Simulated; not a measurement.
Defect migration in fcc Cu: Ti-vacancy pair (Ti on one host Cu site, one Cu site vacant), neutral cell. The step: one Cu atom jumps into the vacancy from a nearby Cu site (Ti-vacancy distance between ideal sites 2.57 → 4.45 Å); the atom moves 2.48 Å along (0.48, -0.48, 0.00) of the unit cell; the moving atom starts with neighbours 4 Cu at 2.53, Cu at 2.55, Cu at 2.56, 4 Cu at 2.58, Cu at 2.59 Å and ends with Cu at 2.52, Cu at 2.53, Cu at 2.54, 2 Cu at 2.56, 2 Cu at 2.57, 2 Cu at 2.60, Cu at 2.64; Ti at 2.59 Å. DFT values are from the program (plane-wave PAW, 420 eV unless said) in a cell of 32 host sites, spin-restricted, static, with no finite-size correction. Forms of the defect that were not tried may lie lower. The start lies 0.080 eV above the lowest site run (PBE). For the PBE band: the saddle point's order was not checked.

```json
[
 {"Level": "CHGNet universal potential (has no charge state), its own band", "Forward barrier (eV)": "0.50", "Cost of the band or of the saddle's single point": "-"},
 {"Level": "PBE, a 3×3×3 k-point mesh shifted by half a step, band relaxed", "Forward barrier (eV)": "0.64", "Cost of the band or of the saddle's single point": "about 50 core-minutes (a rough figure)"},
 {"Level": "PBE, a 5×5×5 k-point mesh shifted by half a step, same geometries", "Forward barrier (eV)": "0.64", "Cost of the band or of the saddle's single point": "about 13 core-minutes (a rough figure)"},
 {"Level": "r2SCAN at 500 eV, a 3×3×3 k-point mesh shifted by half a step, same geometries", "Forward barrier (eV)": "0.64", "Cost of the band or of the saddle's single point": "very roughly 8 core-minutes"}
]
```

The program is a quantum-chemistry and plane-wave code.
